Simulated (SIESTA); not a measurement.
# Convergence study of the k-point mesh for BiS (Cm, 4 atoms in the cell)

```
BiS
1.0
    2.83287    -2.79049     0.00000
    2.83287     2.79049     0.00000
   -1.65000     0.00000    10.87060
Bi S
2 2
Direct
  0.19052   0.19052   0.34731
  0.81082   0.81082   0.65729
  0.73361   0.73361   0.38560
  0.26639   0.26639   0.61440
```

Level of theory: LDA PW92, numerical atomic orbitals DZP, PseudoDojo LDA standard norm-conserving potentials (rewritten from UPF to PSML) (SIESTA 5.4.2).

Base settings: XC.functional = LDA; XC.authors = PW92; potentials = PseudoDojo LDA standard; PAO.BasisSize = DZP; PAO.EnergyShift = 0.01 Ry; MeshCutoff = 350 Ry; kgrid.MonkhorstPack = 8 8 3; OccupationFunction = FD; ElectronicTemperature = 0.1 eV; MaxSCFIterations = 150.

Only quantities that move along the ladder and can be compared are tabulated.

Core times come from one kind of shared machine, to one figure; runs under 30 s give none.

The starting cell comes from a database of computed structures (which also holds hypothetical and non-ambient phases and stackings), without a prior relaxation at this level. Its lattice was rescaled by up to half a per cent. One atom was moved a little off its site on purpose. Values carry the incompleteness of an atom-centred basis. The run gives no clean gap (levels at the Fermi energy touch, overlap or are partly filled at this smearing), which alone does not show that the compound is a metal.

Steps (kgrid.MonkhorstPack): 2 2 1; 3 3 1; 3 3 2; 5 5 2; 7 7 3; 8 8 3; 10 10 4; 12 12 5; 15 15 6; 18 18 7; 20 20 8.

Task: What is the coarsest kgrid.MonkhorstPack that holds the pressure within 0.5 GPa of the last step, with all finer ones?

Result: 3 3 1; the step before is off by 2.5 GPa.

Task: What is the coarsest kgrid.MonkhorstPack that holds the free energy within 5 meV/atom of the last step, with all finer ones?

Result: 7 7 3; the step before is off by 10 meV/atom.

Task: What is the coarsest kgrid.MonkhorstPack that holds the forces within 0.005 eV/Å of the last step, with all finer ones?

Result: 15 15 6; the step before is off by 0.008 eV/Å.

| kgrid.MonkhorstPack | free energy less the last step's (meV/atom) | pressure (GPa) | largest difference of a force vector from the last step's (eV/Å) | core time / last (rough) |
|---|---|---|---|---|
| 2 2 1 | 298.10 | 1.41 | 1.355 | – |
| 3 3 1 | 12.33 | -0.94 | 0.239 | – |
| 3 3 2 | 12.33 | -0.94 | 0.239 | – |
| 5 5 2 | -10.11 | -1.15 | 0.058 | 0.2 |
| 7 7 3 | 4.12 | -1.07 | 0.079 | – |
| 8 8 3 | -0.64 | -1.07 | 0.020 | 0.2 |
| 10 10 4 | 0.81 | -1.04 | 0.006 | 0.4 |
| 12 12 5 | -0.27 | -1.03 | 0.008 | 0.4 |
| 15 15 6 | -0.36 | -1.04 | 0.002 | 0.5 |
| 18 18 7 | -0.08 | -1.04 | 0.001 | 0.8 |
| 20 20 8 | 0.00 | -1.04 | 0.000 | 1 |

Two neighbours can agree and both be off: 3 3 1 and 3 3 2 differ by 0.00 meV/atom in the free energy, yet lie about 12 meV/atom from the last step. They differ only in the division along the third axis, across which this cell's thin layers are held apart by a wide empty gap, so their agreement says nothing about the in-plane mesh.
